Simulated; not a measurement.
Starting structure for W on the 1x1 (111) surface of fcc Au (the real clean face reconstructs), one in a 2x2 cell, started at the site 'bridge Au-Au (span 2.9 Å)'.

```xyz
17
Lattice="5.8792 0.0000 0.0000 -2.9396 5.0915 0.0000 0.0000 0.0000 26.5000" Properties=species:S:1:pos:R:3 pbc="T T T"
Au     0.0000     1.6972     9.6496
Au    -1.4698     4.2429     9.6496
Au     2.9396     1.6972     9.6496
Au     1.4698     4.2429     9.6496
Au     1.4698     0.8486    12.0651
Au     0.0000     3.3943    12.0651
Au     4.4094     0.8486    12.0651
Au     2.9396     3.3943    12.0651
Au     0.0000     0.0000    14.4349
Au    -1.4698     2.5458    14.4349
Au     2.9396     0.0000    14.4349
Au     1.4698     2.5458    14.4349
Au     0.0000     1.6972    16.8504
Au    -1.4698     4.2429    16.8504
Au     2.9396     1.6972    16.8504
Au     1.4698     4.2429    16.8504
W      0.7349     0.4243    19.5304
```

These are PBE (plane waves to 420 eV, PAW) values and carry that method's errors.

Model: 17-atom slab, 7.2 Å thick at the start under the adsorbate (thin: gaps and levels are the slab's own), 6x6x1 mesh, Fermi-Dirac 0.1 eV, dipole correction, 8 atoms held, the rest relaxed; held to the start's symmetry, so lower structures may exist; spin-polarised, no spin-orbit, no U, no dispersion correction. Held atoms (counted from 1): 1, 2, 3, 4, 5, 6, 7, 8.

**Question.** Which atoms move most when this structure relaxes, how far, and what energy is gained?

**Answer.** the energy falls by 1.04 eV. The run ends with a moment of 3.7 μB a cell. At the end it is bonded to 3 Au. In PBE it is, or lies within 0.03 eV of, the lowest of the starts that converged. Moves over a fifth of the largest (Å, atoms counted from 1):

| atom | Δx | Δy | Δz |
|---|---|---|---|
| W17 | 0.72 | 0.41 | -0.69 |

Path of the relaxation:

```
step  E − E_final (eV)  largest force component (eV/Å)
----  ----------------  ------------------------------
1                1.039                           1.806
2                0.629                           1.609
4                0.188                           0.232
5                0.074                           0.177
6                0.034                           0.093
7                0.016                           0.061
9                0.000                           0.018
10               0.000                           0.018
```
